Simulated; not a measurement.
Here is the system:

```
CELL_PARAMETERS angstrom
      4.63788    -2.67768    -5.07421
      3.09192     5.35536     0.00000
      1.54596    -2.67768     5.07421
ATOMIC_POSITIONS crystal
  C  0.10986 0.27719 0.10981
  Si 0.78321 0.44361 0.78513
  Si 0.44267 0.60408 0.44461
  Si 0.10814 0.77706 0.10510
  Si 0.78201 0.94774 0.77867
  Si 0.44093 0.11613 0.43845
  Si 0.72945 0.30548 0.22319
  Si 0.38509 0.47092 0.89728
  Si 0.05549 0.63211 0.54841
  Si 0.72181 0.80599 0.22147
  Si 0.38369 0.97656 0.89282
  Si 0.05470 0.14402 0.55805
  C  0.90140 0.38288 0.53038
  C  0.57241 0.54733 0.19667
  C  0.23560 0.71406 0.85674
  C  0.90573 0.88048 0.52351
  C  0.57150 0.05019 0.19220
  C  0.22239 0.22157 0.88637
  C  0.87752 0.24684 0.98836
  C  0.51573 0.40646 0.64781
  C  0.17376 0.54484 0.28409
  C  0.84522 0.74387 0.96962
  C  0.50703 0.91348 0.63505
  C  0.17387 0.09750 0.28781
```

Spin-polarised, with starting moments of sign C+ Si0 Si0 Si0 Si0 Si0 Si0 Si0 Si0 Si0 Si0 Si0 C0 C0 C0 C0 C0 C+ C+ C0 C+ C0 C0 C+.

Level of theory: PBE, PAW, 420 eV (no SOC), earlier PAW set. Settings: 4×4×5 k-points, 0.01 eV Fermi–Dirac smearing.

Question: What is the computed gap of the supercell on this k-point mesh?

Answer: 2.15 eV.

Question: What pressure does the calculation give (compression positive), with the atoms relaxed but the cell held at the lattice of pure SiC?

Answer: -8.2 GPa.

In so small a cell the defect repeats every few ångströms: this is an ordered compound, not a dilute defect. The starting moments died away, and the cell ended non-magnetic. The cell was made from SiC in the wurtzite structure (space group P6_3mc, No. 186) by this change: C on a Si site (antisite). The defect cell is spin-polarised and ends with 0.0 μB.
